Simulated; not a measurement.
MnGe, pressure series

Consider MnGe (space group P2_13, No. 198; a = 4.680 Å; ferromagnetic; a cell from a computed database, its experimental status unchecked).

Cell and atoms are relaxed at each pressure.

The values are results of PBEsol/PAW, scalar-relativistic without spin-orbit coupling, earlier PAW set, not measurements.

Notes on the quantities. enthalpy: H = E + PV relative to the base's energy.

| variant | largest site moment | lattice parameter a | enthalpy |
|---|---|---|---|
| base | 1.9 μB | 4.680 Å | – |
| pressure −2 GPa | 2.0 μB | 4.702 Å | -0.16 eV/atom |
| pressure −1 GPa | 1.9 μB | 4.691 Å | -0.08 eV/atom |
| pressure 0.3 GPa | 1.9 μB | 4.676 Å | +0.02 eV/atom |
| pressure 0.7 GPa | 1.9 μB | 4.672 Å | +0.06 eV/atom |
| pressure 1.5 GPa | 1.8 μB | 4.663 Å | +0.12 eV/atom |
| pressure 3 GPa | 1.7 μB | 4.645 Å | +0.24 eV/atom |
| pressure 5 GPa | 1.1 μB | 4.600 Å | +0.39 eV/atom |
| pressure 7.5 GPa | 1.0 μB | 4.581 Å | +0.58 eV/atom |
| pressure 10 GPa | 1.0 μB | 4.564 Å | +0.77 eV/atom |

The magnetic state is the one reached from the starting moments; the real material's order can differ, and small cells can't hold many antiferromagnetic ones. Load acts through the strain it causes; cell and atoms are relaxed under it. No phonon test of stability was made. No other phases were tried under pressure.
